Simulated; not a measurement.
H on the 1x1 (001) (indexed on the two-atom tetragonal cell) surface of TiAl (cut with top plane Al), one in a 1x1 cell, energies for each (8.0 Å²). Energies are against ½ H2(g), without zero-point or thermal terms; each row is named by its start.

All values below come from PBE (plane waves to 420 eV, PAW).

Slab: 5 atoms besides the H, 7.9 Å thick at the start under the adsorbate (thin: gaps and levels are the slab's own); k 10x10x1, smearing 0.1 eV, dipole-corrected; 2 atoms held, the rest relaxed; each run with such symmetry as its start has; no spin, no spin-orbit, no U, no dispersion correction.

A negative adsorption energy means that the adsorbate is more stable on the surface than in its reference. Heights count from the host atoms within 0.3 Å of the top one.

| starting site | E_ads (eV) | height (Å) | nearest host atom (Å) | bonded to | Δ work function (eV) | lateral drift (Å) |
|---|---|---|---|---|---|---|
| top Al | … | 1.59 | Al 1.59 | Al | … | 0.0 |
| hollow Al-Al-Al-Al over Ti at depth 1.9 Å | 0.51 | 0.66 | Al 2.10 | four Al, each at 2.10 Å | -0.13 | 0.0 |
| bridge Al-Al (span 2.8 Å) | … | 1.15 | Al 1.82 | two Al, each at 1.82 Å | … | 0.0 |

Question: Complete the blanks.

Answer: 
- top Al, E_ads (eV): -0.07
- top Al, Δ work function (eV): 2.24
- bridge Al-Al (span 2.8 Å), E_ads (eV): -0.05
- bridge Al-Al (span 2.8 Å), Δ work function (eV): 0.45
